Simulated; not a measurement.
Base system: CdS in the zinc blende structure (space group F-43m, No. 216; a = 5.927 Å).

It is then changed as follows: a hydrostatic pressure of 50 GPa.

Levels (PAW): PBE (420 eV, no spin-orbit coupling); PBE+SOC (420 eV, spin-orbit coupling included).

The geometry is relaxed with PBE.

| Item | Value |
|---|---|
| PBE lowest conduction level above the VBM at special points | Γ 1.71 eV; X 2.79 eV; L 3.22 eV; K 3.74 eV |
| PBE width of the top valence band | 3.62 eV |
| PBE valence-band top at Γ | 0.00, 0.00, 0.00 eV |
| PBE hole mass (degenerate bands, along [100]) | 0.18, 0.49, 0.49 mₑ (at Γ) |

Q: What does PBE+SOC give at this geometry for the lowest conduction level above the VBM at special points, width of the top valence band and valence-band top at Γ?

A: The lowest conduction level above the VBM at special points goes from Γ 1.71 eV; X 2.79 eV; L 3.22 eV; K 3.74 eV to Γ 1.71 eV; X 2.79 eV; L 3.21 eV; K 3.72 eV; the width of the top valence band decreases by 0.05 eV (3.62 eV → 3.57 eV); the valence-band top at Γ (three highest Kramers pairs, from the VBM) goes from 0.00, 0.00, 0.00 eV to 0.00, 0.00, -0.01 eV.

Single points use the geometry relaxed with PBE. Differences between runs with and without spin-orbit coupling are approximate. The levels and masses belong to the bands next to the band gap. Load acts through the strain it causes; cell and atoms are relaxed under it. Effective masses come from finite differences of ±0.01 Å⁻¹. Whether these cells are dynamically stable was not tested. Tetrahedral semiconductors of this kind turn to denser phases somewhere between about 1 and 50 GPa; those were not computed, so compressed cells here can lie past the real transition.
